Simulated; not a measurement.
# PBE against r2SCAN: IrO2, strain tensor (xx, yy, zz, yz, xz, xy) = (+0.38, −0.48, −1.76, −1.45, −0.27, +0.96) %

Consider IrO$_{2}$ in the rutile structure (space group P4_2/mnm, No. 136; a = 4.5293 Å, c = 3.1799 Å). Axes: x, y, z lie along a, b, c of the conventional cell.

(Cell as relaxed with PBE.)

Levels (PAW, earlier PAW set): PBE (420 eV, no SOC); r2SCAN (500 eV, no SOC).

Each level relaxes its own structure.

```
base                      PBE    r2SCAN
-------------------  --------  --------
volume per atom      10.87 Å³  10.61 Å³
lattice parameter a   4.529 Å   4.488 Å
band gap                 zero      zero
```

One thing is altered: the symmetric strain tensor [0.0038 0.0096 -0.0027; 0.0096 -0.0048 -0.0145; -0.0027 -0.0145 -0.0176]; the atoms relax in the strained cell.

```json
[
 {"quantity": "pressure (mean of the normal stresses, compression positive)", "PBE": "6.5 GPa", "r2SCAN": "7.2 GPa"},
 {"quantity": "energy relative to the base (free energy F)", "PBE": "+13 meV/atom", "r2SCAN": "+14 meV/atom"},
 {"quantity": "band gap", "PBE": "zero", "r2SCAN": "zero"}
]
```

PBE's pressure lies 0.7 GPa below r2SCAN's; PBE's energy relative to the base lies 0.8 meV/atom below r2SCAN's; the two agree on the band gap. Neither level is exact; r2SCAN is the comparison here, not a measurement.

Without a gap, meshes like the base's 10×10×15 leave anisotropic stresses uncertain by several tenths of a GPa, and small strain energies with them. Stability against distortions was not tested. No Hubbard U is applied, and correlation can decide whether such a compound is a metal. All final runs are without spin polarisation.
